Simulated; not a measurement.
Cu under a change: Hg on a Cu site, symmetric start

The parent structure is an 8-atom supercell of Cu in the fcc (Cu type) structure (space group Fm-3m, No. 225; a = 3.5638 Å) at its relaxed geometry.

Modification: one Cu atom is replaced by Hg, atoms relaxed at fixed cell.

Computed with PBEsol, scalar-relativistic without spin-orbit coupling. Γ-centred 8×8×8 mesh, Fermi–Dirac width 0.05 eV.

```json
[
 {"quantity": "pressure", "base": "0.1 GPa", "changed": "19.3 GPa", "shift": "+19.2 GPa"},
 {"quantity": "energy gained by relaxation", "base": "–", "changed": "0.00 eV", "shift": "–"},
 {"quantity": "largest displacement of a host atom from its site in the perfect cell", "base": "–", "changed": "0.00 Å", "shift": "–"},
 {"quantity": "mean distance from the defect site to its nearest host atoms", "base": "2.52 Å", "changed": "2.52 Å", "shift": "0.00 Å"}
]
```

Final structure:

```
CELL_PARAMETERS angstrom
      0.00000     3.56378     3.56378
      3.56378     0.00000     3.56378
      3.56378     3.56378     0.00000
ATOMIC_POSITIONS crystal
  Hg 0.00000 0.00000 0.00000
  Cu 0.00000 0.00000 0.50000
  Cu 0.00000 0.50000 0.00000
  Cu 0.00000 0.50000 0.50000
  Cu 0.50000 0.00000 0.00000
  Cu 0.50000 0.00000 0.50000
  Cu 0.50000 0.50000 0.00000
  Cu 0.50000 0.50000 0.50000
```

The cell is small, so the values are those of an ordered compound at a high defect concentration; dilute-limit values will differ. In this small cell symmetry holds every atom on its site, so the zero displacements and zero relaxation energy follow from the cell and don't mean that Hg leaves its neighbours in place in dilute Cu; here its misfit shows only in the pressure. Displacements that break the symmetry were not tried, so the structure may be a saddle. The final runs are not spin-polarised. The defect cell is not spin-polarised.
